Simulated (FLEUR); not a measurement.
A self-consistent single point of SrF2 (Fm-3m, 3 atoms in the cell) with FLEUR.

Computed with PBE, all-electron FLAPW (FLEUR), scalar-relativistic valence.

The change in words: lattice scaled by 0.98. Reference geometry:
```xyz
3
Lattice="0.0000 2.8474 2.8474 2.8474 0.0000 2.8474 2.8474 2.8474 0.0000" Properties=species:S:1:pos:R:3 pbc="T T T"
Sr     0.0000     0.0000     0.0000
F      4.2711     4.2711     4.2711
F      1.4237     1.4237     1.4237
```

Reference input (self-consistent single point, DFT, PBE, all-electron FLAPW (FLEUR), scalar-relativistic valence): Kmax = 3.9 1/bohr; GmaxXC = 11.7 1/bohr; xcFunctional = pbe; jspins = 1; l_soc = F; mode = hist; fermiSmearingEnergy = 0.0001 Htr; mesh (inpgen div1-3) = 8 8 8; inpgen gamma flag = true; Gmax = 11.7 1/bohr; numbands = 0; maxIterBroyd = 99. This run's input differs from it in these lines:

```diff
@@ -6,3 +6,3 @@
 0.7071067812 0.7071067812 -0.0000000000
-7.6095769885
+7.4573848074
 1.0 1.0 1.0
@@ -44,5 +44,5 @@
          <bravaisMatrix>
-            <row-1>    0.0000000000000000     5.3807834906318242     5.3807834906318242</row-1>
-            <row-2>    5.3807834906318242     0.0000000000000000     5.3807834906318242</row-2>
-            <row-3>    5.3807834906318242     5.3807834906318242     0.0000000000000000</row-3>
+            <row-1>    0.0000000000000000     5.2731673673303963     5.2731673673303963</row-1>
+            <row-2>    5.2731673673303963     0.0000000000000000     5.2731673673303963</row-2>
+            <row-3>    5.2731673673303963     5.2731673673303963     0.0000000000000000</row-3>
          </bravaisMatrix>
```

The program printed (abridged):

```
 Iteration:     1   Distance:      14.21487861 me/bohr^3
 Iteration:     2   Distance:      12.26412078 me/bohr^3
 Iteration:     3   Distance:       5.21352378 me/bohr^3
 Iteration:     4   Distance:       4.69113256 me/bohr^3
 Iteration:     5   Distance:       0.99679216 me/bohr^3
   [... 6 lines left out ...]
 Iteration:    12   Distance:       0.00058166 me/bohr^3
 Iteration:    13   Distance:       0.00038292 me/bohr^3
 Iteration:    14   Distance:       0.00002402 me/bohr^3
 Iteration:    15   Distance:       0.00000169 me/bohr^3
 Run finished successfully
 Stop message:
   Structural relaxation: Done

[file out, last iteration]
             iter=     16
[...]
          total density-effective poten   -5.4429830016E+03
          total charge density-energy d   -1.2621532184E+02
 Updated energy parameters for spin:           1
[...]
 fermi energy and band-weighting factors:
    0.578532    0.578532    0.716755

[...]
FERMIE:
          first approx. to ef    (T=0)  :   0.071606 htr   (energy of the highest occ. eigenvalue)
          number of occ. states  (T=0)  :        348
          first approx. to seigv (T=0)  :  -6.211082 htr
          sum of weights of occ. states :  12.000000
          sum of semicore charge        :   0.000000 e
FERHIS:  Fermi-Energy by histogram:
          bandgap                     :   0.286419 htr
   [... lines left out ...]
          charge neutrality (T=0)     :   0.000000    (zero if the highest occ. eigenvalue is "entirely" occupied)
 Direct bandgap for spin            1 :   0.29006685398576293       Htr
 ---->    free energy=                     -3379.8688427638 htr
   [... lines left out ...]
      extrapolation for T->0
 ---->    total electron energy=           -3379.8688427638 htr
 ***** TOTAL FORCES ON ATOMS *****
 TOTAL FORCE FOR ATOM TYPE=  1  X=  0.000   Y=  0.000   Z=  0.000
                       FX_TOT= 0.000000 FY_TOT= 0.000000 FZ_TOT= 0.000000
 TOTAL FORCE FOR ATOM TYPE=  2  X= -2.637   Y= -2.637   Z= -2.637
                       FX_TOT= 0.000000 FY_TOT= 0.000000 FZ_TOT= 0.000000
 Structural relaxation: Done
```

The run converged in 15 iterations. FLEUR gives forces in its relaxation mode, with a further iteration, so its stop message speaks of a relaxation. Against the reference run the free energy goes up by 53.7 meV/atom and the gap on the mesh goes from 7.395 to 7.794 eV.

The starting cell comes from a database of computed structures (which also holds hypothetical and non-ambient phases and stackings), without a prior relaxation at this level. Its lattice was rescaled by a random factor within 2.5 % of one. For this run, on top of that: lattice scaled by 0.98. Values depend on the basis (sphere radii, cutoffs, local orbitals), which need not be converged.
